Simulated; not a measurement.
## A computed series for PbSe: response to strain

Take PbSe in the rock salt structure (space group Fm-3m, No. 225; a = 6.178 Å) as the base. Axes: x, y, z lie along the cube axes.

Strains are applied to the cell and any free atomic positions relax; under biaxial strain the out-of-plane vector relaxes too; under stress the whole cell relaxes.

Method: DFT with r2SCAN, PAW potentials and a 500 eV plane-wave cutoff, no spin-orbit coupling, earlier PAW set.

Notes on the quantities. pressure: mean of the normal stresses, compression positive.

| variant | volume per atom | band gap | pressure | gap character | space group |
|---|---|---|---|---|---|
| base | 29.47 Å³ | 0.67 eV | -0.01 GPa | direct at L | Fm-3m (No. 225) |
| biaxial strain +1.26 %, plane normal [001], relaxed out of plane | 30.14 Å³ | 0.74 eV | -1.07 GPa | direct at N | I4/mmm (No. 139) |
| biaxial strain −3.89 %, plane normal [111], relaxed out of plane | 28.31 Å³ | zero | 2.1 GPa | – | R-3m (No. 166) |
| biaxial strain +0.67 %, plane normal [111], relaxed out of plane | … | … | … | indirect, L → T | R-3m (No. 166) |
| isotropic strain −4.54 % | 25.64 Å³ | 0.12 eV | 9.67 GPa | direct at L | Fm-3m (No. 225) |
| isotropic strain −1.99 % | 27.75 Å³ | 0.46 eV | 3.52 GPa | direct at L | Fm-3m (No. 225) |
| isotropic strain +0.69 % | 30.08 Å³ | 0.74 eV | -1.02 GPa | direct at L | Fm-3m (No. 225) |
| uniaxial strain ε_xx = −1.19 % | 29.12 Å³ | 0.63 eV | 0.65 GPa | direct at N | I4/mmm (No. 139) |
| tensor shear ε_yz = +0.95 % | 29.47 Å³ | 0.58 eV | -0.01 GPa | indirect, S → R | Immm (No. 71) |
| uniaxial stress, 1 GPa compression along x | 29.28 Å³ | 0.65 eV | – | direct at N | I4/mmm (No. 139) |

**Question.** What belongs in the blanks?

**Answer.** 
- biaxial strain +0.67 %, plane normal [111], relaxed out of plane, volume per atom: 29.66 Å³
- biaxial strain +0.67 %, plane normal [111], relaxed out of plane, band gap: 0.60 eV
- biaxial strain +0.67 %, plane normal [111], relaxed out of plane, pressure: -0.33 GPa

A case with no gap was solved on a k-mesh chosen for an insulator, which is coarse for it. With Pb present, leaving out spin-orbit coupling can change the band edges. Stability under load was not tested beyond the relaxation. The final runs are not spin-polarised. A zero or small gap of PbSe under biaxial strain −3.89 %, plane normal [111], relaxed out of plane and PbSe under isotropic strain −4.54 % can be the functional's error rather than a property of the material. Labels are those of the standard path for the cell's own space group.
